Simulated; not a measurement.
Seebeck coefficient (μV/K, mean over directions) of p-type PbSe (Fm-3m) against carrier density, PBEsol with spin-orbit coupling, rigid bands. Computed gap 0.30 eV; densities at which minority carriers matter at this gap, or further valleys turn the trend, are left out. Conductivity mass 0.29 mₑ (harmonic mean over directions), N_v = 3.9e19 cm⁻³ at 300 K.

```
hole density  300 K
------------  -----
1e18 cm⁻³       542
3e18 cm⁻³       448
1e19 cm⁻³       346
3e19 cm⁻³       259
1e20 cm⁻³         …
3e20 cm⁻³         …
1e21 cm⁻³        60
```

**Question.** Fill in the missing entries.

**Answer.** 
- 1e20 cm⁻³, 300 K: 181
- 3e20 cm⁻³, 300 K: 130

Rigid bands with a gap fixed in temperature, one relaxation time for all states, no polarons or phonon drag, and whether or not such doping can be reached. With spin-orbit coupling this level can invert the band order at L, and then gap and masses differ in kind from the real crystal's.
